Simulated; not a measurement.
Checking a run of the unnamed code on VBrO (Pmmn, 6 atoms in the cell). The aim is a self-consistent single point with DFT, PBEsol+U, plane waves, PAW files made with PBE.

Cell that was meant: a = 3.5132 Å, b = 3.8705 Å, c = 8.9212 Å, α = 90.00°, β = 90.00°, γ = 90.00°.

Part of the input:

Unnamed-code input:
```yaml
magnetization:
  spin_polarized: true
scf:
  occupations: { method: gaussian, width: 0.68 }
output:
  forces: true
  eigenvalues: true
```

Output, abridged:

```
WARN dft: RAYON_NUM_THREADS=1 ignored (pool sized by the plan → 1); use --threads N
   [... lines left out ...]
PAW frozen core: O, regenerated for the run's functional, and the local potential with it
Initial density: superposition of atomic densities (chi_scale 0.1, normalization cell, long waves kept (reshape's long-wave potential 0.07 eV rms))
Starting moments: Σ|m| = 4 μB on 2 of 6 sites
Initial wavefunctions: pseudopotential atomic-orbital guess
Eigensolver: davidson
Functional: x = pbesol(κ = 0.804, μ = 0.12345679012345678), c = pbesol(β = 0.046)
SCF iter   1: F=—  HF=-12365.274038 eV  |F-HF|=—  |Δ(HF+E_count)|=         —  Δρ=6.81e-2 (↑6.81e-2 ↓2.79e-2)  dr2=1.77e1  dr2_m=7.58e-1  M=4.244 μB ∫|m|=6.008 μB  β_m=1.00  ethr=3.10e-3  ⟨swp⟩=5.0  Hψ=8364  notcnv=0
all-band conjugate gradients solve this SCF's bands
preconditioner: auto → Kerker (q_TF=auto, 2.369 Å⁻¹)
   [... lines left out ...]
SCF iter  21: F=—  HF=-12365.666239 eV  |F-HF|=—  |Δ(HF+E_count)|=   4.01e-6  Δρ=1.32e-5 (↑1.32e-5 ↓3.93e-6)  dr2=6.03e-7  dr2_m=5.74e-8  M=4.002 μB ∫|m|=4.420 μB  β_m=0.97  ethr=1.41e-8  ⟨swp⟩=2.2  Hψ=3442  notcnv=0  defer=2
SCF iter  22: F=-12365.666239 eV  HF=-12365.666239 eV  |F-HF|=9.52e-9  |Δ(HF+E_count)|=   7.30e-8  Δρ=2.17e-6 (↑2.17e-6 ↓1.74e-6)  dr2=9.15e-9  dr2_m=2.64e-9  M=4.002 μB ∫|m|=4.419 μB  ethr=1.92e-10  ⟨swp⟩=5.5  Hψ=8218  notcnv=0
SCF 1 converged in 22 iterations: F = -12365.666239 eV  dr2 = 9.15e-9
Crystal: 6 atoms, lattice volume = 121.310 Å³
Symmetry: 4 space group operations
k-points: 32 of 126 (time reversal used)
Initial density: read from a saved state, or passed on in memory by an earlier SCF of this step, an earlier step, the calling program or the single point that …
Starting moments: Σ|m| = 4 μB on 2 of 6 sites; this step starts from the density that it was given
Initial wavefunctions: those read from a saved state, or passed on in memory by an earlier step or the calling program
iter 1 solved again at ethr=1.76e-11 eV; its pass at ethr=1.92e-6 eV (dr2=9.14e-9 eV) is discarded
   [... lines left out ...]
preconditioner: auto → Resta (q_TF=auto, 2.369 Å⁻¹)
spin=Collinear: Resta preconditioning applied to the charge; magnetization (m = ρ↑ − ρ↓) channel mixes plain (no charge-response kernel on spin).
Crystal: 6 atoms, lattice volume = 121.310 Å³
preconditioner: auto → Resta (q_TF=auto, 2.369 Å⁻¹)
spin=Collinear: Resta preconditioning applied to the charge; magnetization (m = ρ↑ − ρ↓) channel mixes plain (no charge-response kernel on spin).
Absolute magnetization: 4.4183 μB (∫|ρ↑−ρ↓|, with the PAW one-centre terms)
Free energy (F): -12365.666239 eV
Fermi energy:    5.536080 eV
   [... lines left out ...]
--- Stress (GPa, compression-positive) ---
       -6.878374       0.000000       0.000000
        0.000000      -6.969054       0.000000
        0.000000       0.000000      -5.336206
  P = ⅓ Tr σ = -6.3945 GPa (-63.945 kbar)
  The stress holds the Pulay correction. Without it, at fixed plane waves, as pw.x and ABINIT print it: P = -6.5805 GPa
Occupation matrices written to occupation_matrices
```

Q: Can these results be used? Check the input.

A: The run is not sound. The fault is a smearing width that is far too large. A width of many tenths of an electronvolt puts part of the electrons across the gap and adds a smearing term to the free energy. How much this shifts the results depends on the gap and the bands; here the shifts are small. To fix it, use a width small against the gap or band features. The run converged in 30 iterations without an error; against the sound input the free energy goes down by 2.5 meV/atom, the pressure moves little (-6.40 to -6.39 GPa), the largest force goes from 0.581 to 0.570 eV/Å and the size of the net moment stays at 0.67 μB/atom.

The sound input it was made from differs as follows (other fixes are possible):
```diff
-  occupations: { method: gaussian, width: 0.68 }
+  occupations: { method: gaussian, width: 0.05 }
```

With that input, the run converged in 28 iterations: free energy E − TS (on the zero of these files) -12365.6511 eV; top of the valence band (on the code's own zero) 4.81 eV; gap on the k-point mesh 1.46 eV; pressure -6.40 GPa; largest force (vector length) 0.581 eV/Å (DFT, PBEsol+U, plane waves, PAW files made with PBE).

On the sound input: the starting cell comes from a database of computed structures (which also holds hypothetical and non-ambient phases and stackings), without a prior relaxation at this level. Its lattice was rescaled by a random factor within 2.5 % of one. The magnetic order is ferromagnetic, as reached from the typed start; others were not searched systematically. U is 3.25 eV on the V d shell. With U or open f shells several self-consistent states can exist. With a pressure of about -6 GPa the cell is away from its equilibrium volume at this level. The unnamed code's pressure includes its estimate of the finite-basis (Pulay) stress.

These are the values that this program gave, and no reference: magnets with a U can end in a higher state.
